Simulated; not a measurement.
## Effect of pressure 15 GPa on PtS2

Consider PtS2 in the CdI2 type structure (space group P-3m1, No. 164; a = 3.5836 Å, c = 4.6564 Å; layered, stacked along the Cartesian z axis).

Modification: a hydrostatic pressure of 15 GPa.

The values are results of an electronic-structure code, PBE-D3(BJ), PAW, cutoff 420 eV, without spin-orbit coupling, not measurements. k-mesh 15×15×10 (Γ-centred); smearing 0.05 eV (Fermi–Dirac).

The volume per atom falls by 2.53 Å³ (17.26 Å³ → 14.73 Å³) and the density grows by 1.43 g/cm³ to 9.74 g/cm³. The lattice parameter a shrinks by 0.070 Å, from 3.584 Å to 3.514 Å and the c/a ratio drops by 0.1226 to 1.177. The shortest interatomic distance decreases by 0.044 Å, from 2.395 Å to 2.351 Å and the enthalpy H = E + PV relative to the base's energy amounts to +1.47 eV/atom. The band gap stays zero.

Final structure:

```yaml
crystal:
  lattice:
    - [3.51353, 0.00000, 0.00000]
    - [-1.75677, 3.04281, 0.00000]
    - [0.00000, 0.00000, 4.13471]
  atoms:
    - { symbol: Pt, position: [0.00000, 0.00000, 0.00000] }
    - { symbol: S, position: [0.66667, 0.33333, 0.28749] }
    - { symbol: S, position: [0.33333, 0.66667, 0.71251] }
```

Spin-orbit coupling, missing from the scalar runs, can matter with Pt. Load acts through the strain it causes; cell and atoms are relaxed under it. Stability against distortions was not tested. Competing high-pressure phases were not computed. All final runs are without spin polarisation. The zero or small gap of PtS2 can change with the level of theory.
